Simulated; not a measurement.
Start of a relaxation of (AlN)13/(GaN)5 wurtzite (0001) superlattice on AlN:

```xyz
36
Lattice="3.1302 0.0000 0.0000 -1.5651 2.7108 0.0000 0.0000 0.0000 45.9721" Properties=species:S:1:pos:R:3 pbc="T T T"
Al     0.0000     1.8072     0.0000
N      0.0000     1.8072     1.8869
Al     1.5651     0.9036     2.5092
N      1.5651     0.9036     4.3962
Al     0.0000     1.8072     5.0184
N      0.0000     1.8072     6.9054
Al     1.5651     0.9036     7.5277
N      1.5651     0.9036     9.4146
Al     0.0000     1.8072    10.0369
N      0.0000     1.8072    11.9238
Al     1.5651     0.9036    12.5461
N      1.5651     0.9036    14.4331
Al     0.0000     1.8072    15.0554
N      0.0000     1.8072    16.9423
Al     1.5651     0.9036    17.5646
N      1.5651     0.9036    19.4515
Al     0.0000     1.8072    20.0738
N      0.0000     1.8072    21.9607
Al     1.5651     0.9036    22.5830
N      1.5651     0.9036    24.4700
Al     0.0000     1.8072    25.0922
N      0.0000     1.8072    26.9792
Al     1.5651     0.9036    27.6015
N      1.5651     0.9036    29.4884
Al     0.0000     1.8072    30.1107
N      0.0000     1.8072    31.9976
Ga     1.5651     0.9036    32.6599
N      1.5651     0.9036    34.6681
Ga     0.0000     1.8072    35.3303
N      0.0000     1.8072    37.3385
Ga     1.5651     0.9036    38.0008
N      1.5651     0.9036    40.0089
Ga     0.0000     1.8072    40.6712
N      0.0000     1.8072    42.6794
Ga     1.5651     0.9036    43.3417
N      1.5651     0.9036    45.3498
```

Calculation: PBE (plane waves to 420 eV, PAW). Scalar-relativistic, without spin–orbit coupling. Its k-point mesh 9×9×1, Fermi–Dirac width 0.01 eV.

Held fixed: cell quantities a, b, angles; free forces relaxed under 0.02 eV/Å.

Task: What does it relax into, and how much energy is released?

Result: The energy falls by 0.099 eV, and the end has space group P3m1, which the start had and the run cannot lower.

```xyz
36
Lattice="3.1302 0.0000 0.0000 -1.5651 2.7108 0.0000 0.0000 0.0000 45.9329" Properties=species:S:1:pos:R:3 pbc="T T T"
Al     0.0000     1.8072    -0.0489
N      0.0000     1.8072     1.8624
Al     1.5651     0.9036     2.4647
N      1.5651     0.9036     4.3746
Al     0.0000     1.8072     4.9767
N      0.0000     1.8072     6.8865
Al     1.5651     0.9036     7.4887
N      1.5651     0.9036     9.3986
Al     0.0000     1.8072    10.0007
N      0.0000     1.8072    11.9106
Al     1.5651     0.9036    12.5127
N      1.5651     0.9036    14.4225
Al     0.0000     1.8072    15.0247
N      0.0000     1.8072    16.9345
Al     1.5651     0.9036    17.5366
N      1.5651     0.9036    19.4465
Al     0.0000     1.8072    20.0486
N      0.0000     1.8072    21.9584
Al     1.5651     0.9036    22.5606
N      1.5651     0.9036    24.4704
Al     0.0000     1.8072    25.0726
N      0.0000     1.8072    26.9824
Al     1.5651     0.9036    27.5847
N      1.5651     0.9036    29.4947
Al     0.0000     1.8072    30.0946
N      0.0000     1.8072    32.0043
Ga     1.5651     0.9036    32.6896
N      1.5651     0.9036    34.6673
Ga     0.0000     1.8072    35.3421
N      0.0000     1.8072    37.3209
Ga     1.5651     0.9036    37.9959
N      1.5651     0.9036    39.9747
Ga     0.0000     1.8072    40.6495
N      0.0000     1.8072    42.6281
Ga     1.5651     0.9036    43.3060
N      1.5651     0.9036    45.2921
```
